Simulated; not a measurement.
Starting geometry of a relaxation of a model of amorphous Si36O47N18 on 4H silicon carbide (0001), as a relaxation without the moments of this run left it. It is a model cell: composition and starting density were chosen by hand.

```
CELL_PARAMETERS angstrom
      9.28226     0.00000     0.00000
      0.00000    10.71824     0.00000
      0.00000     0.00000    24.57847
ATOMIC_POSITIONS crystal
  C  0.99951 0.16601 0.02478
  C  0.15989 0.41539 0.01388
  C  0.99130 0.66475 0.01717
  C  0.16641 0.91209 0.00996
  C  0.32866 0.16561 0.00956
  C  0.50256 0.41055 0.00474
  C  0.33113 0.66685 0.01723
  C  0.50955 0.92343 0.00872
  C  0.66968 0.16276 0.01604
  C  0.83960 0.42442 0.01150
  C  0.65968 0.66532 0.00986
  C  0.82644 0.92458 0.01263
  C  0.99983 0.99468 0.11631
  C  0.16879 0.24754 0.11856
  C  0.99974 0.49653 0.12014
  C  0.16270 0.74715 0.11614
  C  0.33161 0.99681 0.11315
  C  0.49741 0.24763 0.11419
  C  0.33297 0.49512 0.11450
  C  0.50046 0.74999 0.11476
  C  0.66485 0.99727 0.12225
  C  0.83220 0.25018 0.11629
  C  0.66375 0.49732 0.11405
  C  0.82922 0.74860 0.11608
  C  0.16705 0.07798 0.22018
  C  0.00198 0.32811 0.22076
  C  0.16720 0.57905 0.22042
  C  0.99970 0.82803 0.21992
  C  0.49835 0.07953 0.21951
  C  0.33268 0.32973 0.22043
  C  0.49690 0.57955 0.21917
  C  0.33405 0.82913 0.21809
  C  0.83629 0.07972 0.21913
  C  0.66412 0.32854 0.21826
  C  0.83100 0.57920 0.21917
  C  0.66675 0.82818 0.22071
  C  0.00154 0.99195 0.32414
  C  0.17003 0.24153 0.32597
  C  0.99649 0.49468 0.32228
  C  0.17254 0.74384 0.32289
  C  0.33580 0.99048 0.32177
  C  0.49703 0.24208 0.32268
  C  0.32912 0.49292 0.32730
  C  0.50236 0.74524 0.32321
  C  0.67381 0.99613 0.32025
  C  0.83445 0.24609 0.32008
  C  0.66193 0.49361 0.32026
  C  0.83643 0.74475 0.32299
  Si 0.00095 0.99945 0.03770
  Si 0.16508 0.24841 0.04175
  Si 0.00117 0.49882 0.04492
  Si 0.16824 0.74483 0.03727
  Si 0.33671 0.99883 0.03339
  Si 0.49529 0.24816 0.03562
  Si 0.33232 0.50224 0.03413
  Si 0.49335 0.75189 0.03484
  Si 0.66190 0.99880 0.04836
  Si 0.83655 0.25448 0.03680
  Si 0.66398 0.49717 0.03556
  Si 0.82255 0.75065 0.03849
  Si 0.16628 0.07904 0.14154
  Si 0.00044 0.32897 0.14325
  Si 0.16869 0.58093 0.14183
  Si 0.99853 0.82919 0.14205
  Si 0.49538 0.08177 0.14170
  Si 0.33391 0.33189 0.14236
  Si 0.49679 0.58186 0.13971
  Si 0.33186 0.83011 0.13982
  Si 0.83573 0.08225 0.14169
  Si 0.66373 0.33064 0.14041
  Si 0.83011 0.58095 0.14131
  Si 0.66394 0.82882 0.14354
  Si 0.00034 0.99468 0.24598
  Si 0.16807 0.24341 0.24706
  Si 0.99862 0.49550 0.24354
  Si 0.16898 0.74640 0.24439
  Si 0.33343 0.99399 0.24429
  Si 0.49738 0.24535 0.24464
  Si 0.33168 0.49489 0.24627
  Si 0.49991 0.74560 0.24509
  Si 0.66926 0.99636 0.24295
  Si 0.83378 0.24583 0.24326
  Si 0.66362 0.49571 0.24302
  Si 0.83295 0.74542 0.24554
  Si 0.99836 0.15983 0.35306
  Si 0.15794 0.40698 0.34949
  Si 0.00390 0.66298 0.34473
  Si 0.16889 0.90970 0.34702
  Si 0.33433 0.15214 0.35078
  Si 0.49892 0.40900 0.34637
  Si 0.33937 0.66142 0.34973
  Si 0.50874 0.91226 0.34433
  Si 0.67031 0.16346 0.34271
  Si 0.82677 0.41085 0.33998
  Si 0.66943 0.65968 0.35076
  Si 0.83589 0.90944 0.34867
  Si 0.81333 0.67560 0.67401
  Si 0.07089 0.06855 0.53786
  Si 0.10363 0.73493 0.70436
  Si 0.56119 0.71608 0.75594
  Si 0.28284 0.98045 0.45843
  Si 0.27366 0.18165 0.93575
  Si 0.49972 0.42188 0.79716
  Si 0.60482 0.18575 0.54428
  Si 0.46297 0.42545 0.92438
  Si 0.21859 0.92086 0.89338
  Si 0.05176 0.45872 0.71400
  Si 0.53254 0.07580 0.43775
  Si 0.18242 0.29616 0.79835
  Si 0.04663 0.91426 0.64553
  Si 0.67454 0.27566 0.71949
  Si 0.51937 0.84809 0.86398
  Si 0.88643 0.50381 0.94447
  Si 0.33245 0.90282 0.70023
  Si 0.13545 0.36879 0.94032
  Si 0.79878 0.99850 0.58806
  Si 0.87109 0.90447 0.48055
  Si 0.35376 0.68974 0.48121
  Si 0.96712 0.40303 0.45397
  Si 0.09477 0.89198 0.77763
  Si 0.61798 0.98887 0.94575
  Si 0.62432 0.63925 0.93620
  Si 0.65127 0.32313 0.44098
  Si 0.48930 0.82105 0.54199
  Si 0.54325 0.65764 0.60115
  Si 0.79590 0.46467 0.63772
  Si 0.43713 0.15112 0.65643
  Si 0.36639 0.59929 0.70449
  Si 0.03300 0.65702 0.47578
  Si 0.88351 0.05102 0.70890
  Si 0.10853 0.20745 0.64633
  Si 0.90453 0.26858 0.55799
  O  0.22930 0.04040 0.51775
  O  0.09831 0.21597 0.93499
  O  0.96391 0.03465 0.48796
  O  0.86496 0.40257 0.58296
  O  0.17295 0.91112 0.41644
  O  0.49901 0.18760 0.59626
  O  0.42988 0.57989 0.64291
  O  0.09956 0.90133 0.84379
  O  0.56857 0.98697 0.88165
  O  0.71161 0.72797 0.72378
  O  0.25526 0.95288 0.75650
  O  0.75105 0.91473 0.53343
  O  0.55881 0.82425 0.80042
  O  0.93378 0.28516 0.49268
  O  0.52272 0.40522 0.41477
  O  0.95376 0.52631 0.49194
  O  0.82393 0.90241 0.41790
  O  0.00681 0.43559 0.90578
  O  0.62375 0.31457 0.50734
  O  0.29249 0.06044 0.89637
  O  0.52768 0.20064 0.70716
  O  0.41984 0.76423 0.71427
  O  0.78115 0.98743 0.65483
  O  0.97173 0.63747 0.95963
  O  0.27932 0.21045 0.65584
  O  0.95363 0.77903 0.50048
  O  0.46487 0.57912 0.92259
  O  0.74312 0.54071 0.91018
  O  0.70081 0.35179 0.66306
  O  0.36087 0.65503 0.41726
  O  0.34973 0.82512 0.87581
  O  0.05156 0.34205 0.66629
  O  0.99090 0.95660 0.58208
  O  0.80204 0.17302 0.73039
  O  0.19319 0.64865 0.50195
  O  0.80919 0.39897 0.41659
  O  0.14230 0.89081 0.95119
  O  0.54108 0.93447 0.41145
  O  0.43030 0.00228 0.66921
  O  0.11190 0.40161 0.41730
  O  0.64955 0.36460 0.77077
  O  0.63004 0.76132 0.89775
  O  0.02142 0.66427 0.41101
  O  0.54450 0.07396 0.50493
  O  0.53437 0.40544 0.86177
  O  0.35121 0.35826 0.77787
  O  0.93712 0.96038 0.75897
  N  0.37566 0.85494 0.49022
  N  0.35522 0.11309 0.42365
  N  0.20356 0.84044 0.65992
  N  0.30897 0.33869 0.91618
  N  0.79591 0.94626 0.95812
  N  0.48082 0.57138 0.76092
  N  0.04106 0.06834 0.67340
  N  0.54568 0.82068 0.60552
  N  0.06043 0.39542 0.77404
  N  0.18231 0.58820 0.70462
  N  0.89991 0.53510 0.68732
  N  0.66311 0.17505 0.41518
  N  0.48427 0.65796 0.53058
  N  0.95197 0.78019 0.66492
  N  0.66564 0.14012 0.96012
  N  0.77514 0.15210 0.56833
  N  0.71191 0.60549 0.62186
  N  0.06359 0.19961 0.57718
```

The numbers are results of PBE, scalar-relativistic without spin-orbit coupling (plane waves to 420 eV, PAW), not measurements. Sampling: a 2×1×1 Γ-centred mesh; Fermi-Dirac width 0.01 eV; collinear spin, started from moments on atoms (at the end a net moment of 0.0 μB, with unpaired spins of both signs, a broken-symmetry state; no other order was tried). The cell may change along c alone.

Cut-offs for bonds: C-C 1.78 Å, C-Si 2.19 Å, C-O 1.70 Å, C-N 1.76 Å, Si-Si 2.60 Å, Si-O 2.02 Å, Si-N 2.04 Å, O-O 1.58 Å, O-N 1.64 Å, N-N 1.70 Å. Two cations that share two anions don't count as bonded, nor two that share one unless they lie closer than C-C 1.63 Å, C-Si 2.00 Å, Si-Si 2.38 Å.

**Question.** What does the relaxation do?

**Answer.** The energy falls by 1 meV/atom in 9 steps, and the largest force component goes from 0.48 to 0.025 eV/Å. The calculation finished and met its thresholds. The volume changes by -0.0 %, to 2445.3 Å³. Stress components of up to 2.5 GPa stay. Mean coordination at one set of cut-offs (metal atoms count anions alone where O, N, F or Cl are present; crystal and film together): C 3.96 to 3.96, Si 3.96 to 3.96, O 2.06 to 2.06, N 2.78 to 2.78.

**Question.** Which 12 atoms move most, and how (Å, apart from the cell's own change and a common shift)?

**Answer.** 
```csv
atom,dx,dy,dz
Si85,0.00,0.01,0.12
Si95,0.00,0.01,-0.11
Si119,0.02,-0.03,-0.02
O134,-0.01,0.00,0.04
O172,0.03,0.03,0.00
O148,0.01,-0.03,-0.01
O158,-0.01,-0.03,0.01
O149,-0.01,-0.03,0.01
O162,0.03,0.01,0.00
C7,0.00,0.01,-0.03
O159,0.01,-0.01,-0.02
O177,0.00,-0.02,0.00
```
